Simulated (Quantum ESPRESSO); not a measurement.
Input and output of a relaxation of the atoms for ZrO2 (Pnma, 12 atoms in the cell) (Quantum ESPRESSO).

Method: LDA (PZ), GBRV 1.5 ultrasoft (LDA) pseudopotentials (plane waves; Quantum ESPRESSO).

Input:

```fortran
&control
  calculation = 'relax',
  prefix = 'scf',
  outdir = './tmp/',
  pseudo_dir = './',
  verbosity = 'high',
/
&system
  ibrav = 8,
  A = 5.9583430000,
  B = 5.5078910000,
  C = 5.0964260000,
  nat = 12,
  ntyp = 2,
  ecutwfc = 40,
  ecutrho = 320,
  occupations = 'smearing',
  smearing = 'gaussian',
  degauss = 0.000734986,
/
&electrons
  conv_thr = 1.0e-11,
/
&ions
/
ATOMIC_SPECIES
Zr    91.2240  zr_lda_v1.uspp.F.UPF
O     15.9990  o_lda_v1.2.uspp.F.UPF
ATOMIC_POSITIONS bohr
Zr    9.6427526357    2.6021013786    4.0194349781
Zr    1.6168837909    7.8063041357    5.6114143763
Zr    7.2467020042    7.8063041357    8.8348596553
Zr    4.0129344224    2.6021013786    0.7959896991
O     6.9537262643    0.1392644658    2.1452716937
O     4.3059101623   10.2691410485    7.4855776607
O     9.9357283755   10.2691410485    6.9606963709
O     1.3239080510    0.1392644658    2.6701529835
O     1.3239080510    5.0649382914    2.6701529835
O     9.9357283755    5.3434672229    6.9606963709
O     4.3059101623    5.3434672229    7.4855776607
O     6.9537262643    5.0649382914    2.1452716937
K_POINTS automatic
3 3 3  1 1 1
```

Log, with long lists cut:

```
     Self-consistent Calculation

     iteration #  1     ecut=    40.00 Ry     beta= 0.70

---- Real-time Memory Report at c_bands before calling an iterative solver
           398 MiB given to the printing process from OS
           113 MiB allocation reported by mallinfo(arena+hblkhd)
------------------

     negative rho (up, down):  2.495E-01 0.000E+00

     total energy              =    -654.81605715 Ry
     estimated scf accuracy    <       4.72004958 Ry

     iteration #  2     ecut=    40.00 Ry     beta= 0.70

---- Real-time Memory Report at c_bands before calling an iterative solver
   [... lines left out ...]
           476 MiB given to the printing process from OS
           162 MiB allocation reported by mallinfo(arena+hblkhd)
------------------

     negative rho (up, down):  2.540E-01 0.000E+00

     total energy              =    -657.27768187 Ry
     estimated scf accuracy    <          7.4E-10 Ry

     iteration # 14     ecut=    40.00 Ry     beta= 0.70

---- Real-time Memory Report at c_bands before calling an iterative solver
           476 MiB given to the printing process from OS
           162 MiB allocation reported by mallinfo(arena+hblkhd)
------------------

     negative rho (up, down):  2.540E-01 0.000E+00
     End of self-consistent calculation

     the Fermi energy is    10.2468 ev

!    total energy              =    -657.27768187 Ry
     estimated scf accuracy    <          9.1E-12 Ry
     smearing contrib. (-TS)   =      -0.00000000 Ry
     internal energy E=F+TS    =    -657.27768187 Ry

     convergence has been achieved in  14 iterations

     negative rho (up, down):  2.540E-01 0.000E+00

     Forces acting on atoms (cartesian axes, Ry/au):

     atom    1 type  1   force =     0.01437689    0.00000000   -0.00022338
     atom    2 type  1   force =    -0.01437689    0.00000000    0.00022338
     atom    3 type  1   force =    -0.01437689    0.00000000   -0.00022338
     atom    4 type  1   force =     0.01437689   -0.00000000    0.00022338
     atom    5 type  2   force =    -0.00061738    0.01622793   -0.02193789
   [... lines left out ...]
     Total force =     0.082383     Total SCF correction =     0.000002
     the Fermi energy is    10.4225 ev
!    total energy              =    -657.30224178 Ry
     Total force =     0.001319     Total SCF correction =     0.000000
     bfgs converged in  13 scf cycles and  12 bfgs steps
     Final energy             =    -657.3022417787 Ry
   [... lines left out ...]
O                1.4984768657        0.2113520328        2.8750648528
O                1.4984768657        4.9928507244        2.8750648528
O                9.7611595608        5.4155547899        6.7557845016
O                4.1313413476        5.4155547899        7.6904895300
O                7.1282950790        4.9928507244        1.9403598244
End final coordinates

   JOB DONE.
```

The run converged. 

Summary of the result:
| Item | Value |
|---|---|
| Free energy E − TS | -8943.0526 eV |
| Top of the valence band (on the code's own zero) | 7.58 eV |
| Gap on the k-point mesh | 3.67 eV |
| Largest force (vector length) | 0.011 eV/Å |
| Relaxation steps | 12 |

The starting cell comes from a database of computed structures (which also holds hypothetical and non-ambient phases and stackings), without a prior relaxation at this level. Its lattice was rescaled by a random factor within 2.5 % of one. The relaxation keeps the symmetry of its start, so its end need not be a minimum. The shifted mesh does not hold Γ, so a gap read on it misses any band edge there.

Cost on one core of a shared machine: roughly 10 min.
